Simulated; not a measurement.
# A constructed model of the (000-1) surface of wurtzite AlN, N-terminated, 2x2 N adatom at T4 (bottom of the slab: 3 H on 4 bottom sites)

These are r2SCAN, at the PBE geometry (plane waves to 500 eV, PAW) values and carry that method's errors.

Set-up: 44 atoms, 14.7 Å thick at the start with caps and adatoms; mesh 4x4x1; 0.025 eV smearing; dipole correction on; single point; on the structure that PBE left under its start's symmetry; no spin, no spin-orbit, no U. In PBE it is, or lies within 0.01 eV a 1x1 cell of, the lowest of the 2 structures of its composition computed so far; subsurface sites and larger cells were not tried.

* **gap of the slab on its k-mesh**: 0.74 eV
* **highest filled level below the top vacuum level**: 4.98 eV
* **cost**: very roughly 2.6 core-minutes
